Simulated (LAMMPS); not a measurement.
Melts of Al (fcc) with 10 % of Al sites Cu cooled to 300 K at several rates.

Computed with classical MD, pair style meam, file AlSiMgCuFe.meam; code LAMMPS.

```json
[
 {"cooling rate (K/s)": "1e+12", "energy above the crystal": "-0.004 eV/atom", "state": "partly crystallised", "density": "3.04 g/cm³ (one sample)", "coordination number of Al by Cu": "0.94 (counted to 3.10 Å)", "rough cost": "40 core-minutes"},
 {"cooling rate (K/s)": "1e+13", "energy above the crystal": "0.026 eV/atom", "state": "glass", "density": "3.06 g/cm³ (one sample)", "coordination number of Al by Cu": "0.93 (counted to 3.10 Å)", "rough cost": "11 core-minutes"},
 {"cooling rate (K/s)": "1e+14", "energy above the crystal": "0.045 eV/atom", "state": "glass", "density": "3.07 g/cm³ (one sample)", "coordination number of Al by Cu": "0.95 (counted to 3.10 Å)", "rough cost": "6 core-minutes"}
]
```

Energies are after relaxation at 0 K, against the starting crystal, an fcc solid solution with Cu on random Al sites. That crystal isn't the lowest state of this potential: the partly crystallised sample lies slightly below it, at a larger volume (16.49 against 15.67 Å³/atom), so it hasn't simply returned to the starting fcc crystal.

Costs are rough and include melting and analysis.

Caution (row 1e+12): the cell keeps the atom count and shape of the starting crystal, which can ease freezing.
